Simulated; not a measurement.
A structure of fluorite-type CoSi2 (0 0 1) on Si0.875Ge0.125, ordered (0 0 1), B on 2 of 2 substrate sites at each interface (film strained to the substrate, faces as cut) off equilibrium:

```yaml
crystal:
  lattice:
    - [5.50034, 0.00000, -0.01864]
    - [0.00000, 5.50034, 0.01653]
    - [-0.09019, 1.92029, 25.08235]
  atoms:
    - { symbol: Ge, position: [0.02807, 0.90741, 0.17426] }
    - { symbol: Si, position: [0.52786, 0.40714, 0.17559] }
    - { symbol: B, position: [0.35825, 0.76739, 0.00934] }
    - { symbol: B, position: [0.85644, 0.26355, 0.00992] }
    - { symbol: Si, position: [0.52646, 0.94216, 0.06523] }
    - { symbol: Si, position: [0.02363, 0.43840, 0.06566] }
    - { symbol: Si, position: [0.77285, 0.66848, 0.11928] }
    - { symbol: Si, position: [0.28652, 0.18036, 0.11921] }
    - { symbol: Ge, position: [0.04372, 0.82389, 0.39520] }
    - { symbol: Si, position: [0.54306, 0.32450, 0.39529] }
    - { symbol: Si, position: [0.28149, 0.63663, 0.23085] }
    - { symbol: Si, position: [0.77795, 0.14055, 0.23082] }
    - { symbol: Si, position: [0.53231, 0.86948, 0.28526] }
    - { symbol: Si, position: [0.03175, 0.36902, 0.28525] }
    - { symbol: Si, position: [0.78323, 0.59630, 0.33968] }
    - { symbol: Si, position: [0.28912, 0.10239, 0.33975] }
    - { symbol: Si, position: [0.30333, 0.54609, 0.45175] }
    - { symbol: Si, position: [0.79302, 0.05626, 0.45139] }
    - { symbol: Si, position: [0.56401, 0.76859, 0.50709] }
    - { symbol: Si, position: [0.06253, 0.26695, 0.50707] }
    - { symbol: B, position: [0.81337, 0.51192, 0.53734] }
    - { symbol: B, position: [0.31134, 0.01023, 0.53736] }
    - { symbol: Co, position: [0.63009, 0.10511, 0.77202] }
    - { symbol: Co, position: [0.13031, 0.60527, 0.77202] }
    - { symbol: Co, position: [0.11844, 0.15038, 0.66607] }
    - { symbol: Co, position: [0.61891, 0.65078, 0.66601] }
    - { symbol: Co, position: [0.62063, 0.03465, 0.98115] }
    - { symbol: Co, position: [0.12197, 0.53506, 0.98235] }
    - { symbol: Co, position: [0.13105, 0.06707, 0.87491] }
    - { symbol: Co, position: [0.63108, 0.56645, 0.87479] }
    - { symbol: Si, position: [0.87678, 0.37690, 0.72222] }
    - { symbol: Si, position: [0.37696, 0.87696, 0.72212] }
    - { symbol: Si, position: [0.38191, 0.37440, 0.72173] }
    - { symbol: Si, position: [0.88205, 0.87445, 0.72174] }
    - { symbol: Si, position: [0.34475, 0.44027, 0.62223] }
    - { symbol: Si, position: [0.84483, 0.94046, 0.62201] }
    - { symbol: Si, position: [0.87626, 0.43279, 0.61526] }
    - { symbol: Si, position: [0.37590, 0.93249, 0.61528] }
    - { symbol: Si, position: [0.88082, 0.29619, 0.92770] }
    - { symbol: Si, position: [0.37863, 0.79306, 0.92725] }
    - { symbol: Si, position: [0.37050, 0.30453, 0.93185] }
    - { symbol: Si, position: [0.87227, 0.80274, 0.93197] }
    - { symbol: Si, position: [0.38055, 0.33418, 0.82630] }
    - { symbol: Si, position: [0.88089, 0.83475, 0.82637] }
    - { symbol: Si, position: [0.88207, 0.33591, 0.82383] }
    - { symbol: Si, position: [0.38203, 0.83634, 0.82366] }
```

These are PBE (plane waves to 420 eV, PAW) values and carry that method's errors. Scalar-relativistic, without spin–orbit coupling; the runs are not spin-polarised. Its k-point mesh 5×5×1, Fermi–Dirac width 0.05 eV.

Q: What forces act on the atoms (eV/Å, in the order given), and what is the pressure?

A: 
```csv
atom,Fx,Fy,Fz
Ge1,0.001,-0.029,0.053
Si2,-0.009,-0.014,0.148
B3,-0.234,-0.046,-0.131
B4,-0.256,-0.138,-0.143
Si5,0.254,0.196,0.679
Si6,0.188,0.176,0.785
Si7,0.160,0.178,0.025
Si8,-0.040,0.021,0.042
Ge9,0.084,-0.101,0.262
Si10,0.086,-0.084,0.035
Si11,0.095,-0.032,0.039
Si12,0.062,-0.009,0.004
Si13,0.035,-0.099,-0.029
Si14,0.079,-0.071,-0.022
Si15,-0.011,-0.016,-0.013
Si16,0.022,0.006,-0.036
Si17,-0.131,0.111,-0.402
Si18,0.084,-0.091,-0.378
Si19,-0.169,0.135,-0.602
Si20,-0.119,0.200,-0.610
B21,0.375,-0.352,0.729
B22,0.330,-0.414,0.733
Co23,0.027,0.064,0.270
Co24,0.008,0.052,0.273
Co25,-0.054,0.223,0.520
Co26,-0.078,0.204,0.532
Co27,0.032,-0.043,-0.706
Co28,0.028,-0.047,-0.878
Co29,-0.085,-0.095,0.503
Co30,-0.060,-0.071,0.519
Si31,-0.190,0.139,-0.299
Si32,-0.197,0.132,-0.289
Si33,-0.098,-0.059,-0.004
Si34,-0.105,-0.068,-0.016
Si35,0.324,-0.178,-0.457
Si36,0.328,-0.182,-0.443
Si37,-0.366,0.175,-0.060
Si38,-0.356,0.191,-0.065
Si39,-0.050,0.045,0.066
Si40,-0.016,0.102,0.099
Si41,0.143,-0.078,-0.193
Si42,0.131,-0.067,-0.200
Si43,-0.016,-0.042,-0.300
Si44,-0.032,-0.062,-0.303
Si45,-0.103,0.076,0.118
Si46,-0.102,0.064,0.148
```

Pressure: -2.74 GPa.
